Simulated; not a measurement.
How far to go with the k-point mesh: Bi2Te3 (R3m, 5 atoms in the cell)

```
Bi2Te3
1.0
   10.29289    -2.20095     0.00000
   10.29289     2.20095     0.00000
    9.82226     0.00000     3.78299
Bi Te
2 3
Direct
  0.40163   0.40163   0.40163
  0.60000   0.60000   0.60000
  0.00000   0.00000   0.00000
  0.21000   0.21000   0.21000
  0.79000   0.79000   0.79000
```

Method: PBE (plane waves, PAW).

Base settings: basis.ecutwfc = 30.9 Ry; kpoints.mp_grid.grid = 5 5 5; hamiltonian.xc = pbe; hamiltonian.pseudopotentials = {kind: paw} (the program's default PAW files); scf.occupations.method = fermi_dirac; scf.occupations.width = 0.0007 Ry.

The second cell is the first with its lattice scaled by 0.98.

Only quantities that move along the ladder and can be compared are tabulated.

The count of work is k-points × plane waves × bands × iterations; it is no time. Core times come from one kind of shared machine, to one figure; runs under 30 s give none.

The starting cell has typed, rounded lattice constants, without a prior relaxation at this level. Its lattice was rescaled by up to half a per cent. One atom was moved a little off its site on purpose. Spin-orbit coupling is off. The program's pressure includes its estimate of the finite-basis (Pulay) stress.

```tsv
kpoints.mp_grid.grid	free energy less the last step's (meV/atom)	energy of the compressed cell less the first (meV/atom)	pressure (GPa)	largest difference of a force vector from the last step's (eV/Å)	gap on the mesh (eV)	count of work / last	core time / last (rough)
2 2 2	235.12	72.80	3.80	0.740	0.263	0.0077	–
3 3 3	8.28	43.00	1.65	0.139	0.309	0.010	–
4 4 4	-0.24	41.08	1.52	0.051	0.300	0.019	–
5 5 5	0.06	41.54	1.55	0.039	0.298	0.028	–
6 6 6	0.13	41.75	1.57	0.021	0.295	0.048	–
7 7 7	-0.06	41.79	1.57	0.013	0.294	0.066	–
8 8 8	-0.19	41.79	1.57	0.006	0.293	0.097	0.1
9 9 9	-0.25	41.76	1.57	0.005	0.292	0.13	0.1
10 10 10	-0.21	41.75	1.57	0.004	0.292	0.17	0.2
11 11 11	-0.13	41.75	1.57	0.003	0.291	0.22	0.3
13 13 13	-0.04	41.77	1.57	0.001	0.291	0.34	0.4
14 14 14	-0.01	41.78	1.57	0.000	0.291	0.43	0.6
15 15 15	0.00	41.79	1.57	0.000	0.291	0.51	0.6
17 17 17	0.00	41.79	1.57	0.000	0.291	0.73	1
19 19 19	0.00	41.79	1.57	0.000	0.291	1.0	1
```

Coarsest kpoints.mp_grid.grid that holds the free energy within 5 meV/atom of the last step, with all finer ones: 4 4 4, at 0.019 of the last step's count of work; the step before is off by 8.3 meV/atom.

Coarsest kpoints.mp_grid.grid that holds the forces within 0.01 eV/Å of the last step, with all finer ones: 8 8 8, at 0.097 of the last step's count of work and about 0.1 of the last step's time; the step before is off by 0.013 eV/Å.

Coarsest kpoints.mp_grid.grid that holds the pressure within 0.1 GPa of the last step, with all finer ones: 3 3 3, at 0.010 of the last step's count of work; the step before is off by 2.2 GPa.

Keys are those of the program.
